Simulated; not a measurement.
**zinc-blende AlP: the defect As_P**

All values below come from PBE, PAW (plane waves to 420 eV). Cell: 64 sites, 2×2×2; final energies on a 2×2×2 shifted mesh. Site at the start: the P site. Charged cells carry a point-charge image correction with potential alignment at far atoms. Dielectric constants: PBE linear response of the host. Host gap at this level: 1.63 eV. A cell of this size leaves errors of a few tenths of an eV. The semilocal functional narrows the gap, so deep levels can fall outside it. Spin–orbit coupling is left out. Each state is the lowest found from its start.

Formation energies E_f are given with the Fermi level at the valence-band maximum. Chemical conditions: Al-rich (Δμ(P) = -1.26 eV, Δμ(As) = -0.97 eV, bounded by zinc-blende AlAs; only phases computed here count, gases as isolated molecules at 0 K). Reference phases: As: rhombohedral As, P: black phosphorus.

```json
[
 {"charge": "+1*", "moment (μB)": "quenched", "largest move off a lattice site (Å)": "0.07", "image correction with alignment (eV)": "–", "E_f, Al-rich (eV)": "–"},
 {"charge": "0", "moment (μB)": "not spin-polarised", "largest move off a lattice site (Å)": "0.06", "image correction with alignment (eV)": "0.00", "E_f, Al-rich (eV)": "0.05"},
 {"charge": "−1*", "moment (μB)": "1.0", "largest move off a lattice site (Å)": "0.08", "image correction with alignment (eV)": "–", "E_f, Al-rich (eV)": "–"}
]
```

* At this level the carrier isn't localised at the defect: at charge +1 holes occupy the valence band; at charge −1 electrons occupy the conduction band. Such a state is shallow or no state of the defect, and this cell gives it no level.

Starting moments that weren't kept: charge +1 began with 1 μB and ended with 0.0.

Flagged in the runs: a strain field that reaches the edge of the cell.
